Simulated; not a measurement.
A working input for In₂O₃ (Ia-3, 40 atoms in the cell) (DFT, PBE, plane waves, PAW files):

Input:
```yaml
crystal:
  lattice:
    - [-5.007915, 5.007915, 5.007915]
    - [5.007915, -5.007915, 5.007915]
    - [5.007915, 5.007915, -5.007915]
  atoms:
    - { symbol: In, position_ang: [2.503957, 2.503957, 2.503957] }
    - { symbol: In, position_ang: [-2.503957, 2.503957, 2.503957] }
    - { symbol: In, position_ang: [2.503957, 2.503957, -2.503957] }
    - { symbol: In, position_ang: [2.503957, -2.503957, 2.503957] }
    - { symbol: In, position_ang: [4.672385, 0.000000, 2.503958] }
    - { symbol: In, position_ang: [0.335530, -0.000000, 7.511872] }
    - { symbol: In, position_ang: [2.503957, 4.672385, 0.000000] }
    - { symbol: In, position_ang: [7.511872, 0.335530, 0.000000] }
    - { symbol: In, position_ang: [-0.000000, 2.503958, 4.672385] }
    - { symbol: In, position_ang: [0.000000, 7.511872, 0.335530] }
    - { symbol: In, position_ang: [0.335530, 5.007915, 2.503957] }
    - { symbol: In, position_ang: [4.672385, 5.007915, -2.503957] }
    - { symbol: In, position_ang: [2.503957, 0.335530, 5.007915] }
    - { symbol: In, position_ang: [-2.503958, 4.672385, 5.007915] }
    - { symbol: In, position_ang: [5.007915, 2.503957, 0.335530] }
    - { symbol: In, position_ang: [5.007915, -2.503958, 4.672385] }
    - { symbol: O, position_ang: [3.911182, 1.531420, 3.838066] }
    - { symbol: O, position_ang: [6.104648, 3.476495, 3.838066] }
    - { symbol: O, position_ang: [1.096733, 1.531420, 6.177764] }
    - { symbol: O, position_ang: [-1.096733, 3.476495, 6.177764] }
    - { symbol: O, position_ang: [3.838066, 3.911182, 1.531420] }
    - { symbol: O, position_ang: [3.838066, 6.104648, 3.476495] }
    - { symbol: O, position_ang: [6.177764, 1.096733, 1.531420] }
    - { symbol: O, position_ang: [6.177764, -1.096733, 3.476495] }
    - { symbol: O, position_ang: [1.531420, 3.838066, 3.911182] }
    - { symbol: O, position_ang: [3.476495, 3.838066, 6.104648] }
    - { symbol: O, position_ang: [1.531420, 6.177764, 1.096733] }
    - { symbol: O, position_ang: [3.476495, 6.177764, -1.096733] }
    - { symbol: O, position_ang: [1.096733, 3.476495, 1.169849] }
    - { symbol: O, position_ang: [-1.096733, 1.531420, 1.169849] }
    - { symbol: O, position_ang: [3.911182, 3.476495, -1.169849] }
    - { symbol: O, position_ang: [6.104648, 1.531420, -1.169849] }
    - { symbol: O, position_ang: [1.169849, 1.096733, 3.476495] }
    - { symbol: O, position_ang: [1.169849, -1.096733, 1.531420] }
    - { symbol: O, position_ang: [-1.169849, 3.911182, 3.476495] }
    - { symbol: O, position_ang: [-1.169849, 6.104648, 1.531420] }
    - { symbol: O, position_ang: [3.476495, 1.169849, 1.096733] }
    - { symbol: O, position_ang: [1.531420, 1.169849, -1.096733] }
    - { symbol: O, position_ang: [3.476495, -1.169849, 3.911182] }
    - { symbol: O, position_ang: [1.531420, -1.169849, 6.104648] }
basis:
  ecutwfc: 420.0 eV
kpoints:
  mp_grid: { grid: [3, 3, 3] }
hamiltonian:
  xc: pbe
  pseudopotentials: { paw: { folder: ./paw }, kind: paw }
scf:
  occupations: { method: cold, width: 0.2 eV }
output:
  forces: true
  eigenvalues: true
  stress: true
```

The run converged in 11 iterations: free energy E − TS (on the zero of these files) -103186.3694 eV; top of the valence band (on the code's own zero) 9.36 eV; gap on the k-point mesh 1.38 eV; pressure 14.71 GPa; largest force (vector length) 0.444 eV/Å. Each of these slips is then made, one at a time:

(1)
```diff
-  atoms:
+ atoms:
```

(2)
```diff
+  hubbard:
+    sites:
+      - { species: Ni, l: d, u_eff: 4.0 }
+    projectors: ortho-atomic
```

(3)
```diff
-  occupations: { method: cold, width: 0.2 eV }
+  occupations: { method: gaussian, width: 1.0 eV }
```

Question: How does each altered input end?

Answer: 
(1) Broken indentation. The program stopped before any SCF iteration.
```
Error: YAML parse error: error: line 2 column 3: crystal: missing field `atoms` (a structure is typed as `lattice` and `atoms`, a molecule's as `atoms` in Å alone, or read from a run's directory, `checkpoint`)
 --> <input>:2:3
  |
1 | crystal:
2 |   lattice:
  |   ^ crystal: missing field `atoms` (a structure is typed as `lattice` and `atoms`, a mo [...]
```

(2) A Hubbard U for an element that is not in the cell. The program stopped before any SCF iteration, with the message: Error: inconsistent input (hamiltonian.hubbard.sites[].species, crystal.atoms): hamiltonian.hubbard: Ni is not a species of this cell.

(3) A smearing width that is far too large. The run converged in 9 iterations without an error; against the sound input the free energy goes down by 2.2 meV/atom, the pressure goes from 14.71 to 14.95 GPa and the largest force moves little (0.444 to 0.442 eV/Å).

The starting cell was generated: these elements placed on a structure prototype, without a prior relaxation; the structure is bixbyite, the known cubic phase of In₂O₃. Its lattice was rescaled by a random factor within 2.5 % of one. In the base run, with a pressure of about 15 GPa the cell is away from its equilibrium volume at this level. The program's pressure includes its estimate of the finite-basis (Pulay) stress.

Left out of this page: 1 run of the series stopped by limits of time or memory; 3 runs of the series outside the window shown, repeating another row's setting, or not comparable.
